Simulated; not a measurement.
# Energy of hypothetical h-BN-type HgO (space group No. 194) less that of cinnabar-type HgO (space group No. 152 or its mirror image, No. 154), by level of theory

No measured value is used here.

```tsv
level (code)	value (meV/atom)
PBE	___
PBEsol	135
PBE-D3(BJ)	143
```

What belongs in the gaps?


- PBE, value (meV/atom): 146

Density-functional levels without +SOC have no spin–orbit coupling. Each level is taken at its own relaxed cell. The program's density-functional and Hartree–Fock values are scalar-relativistic unless marked +SOC, with PAW data made under PBE.
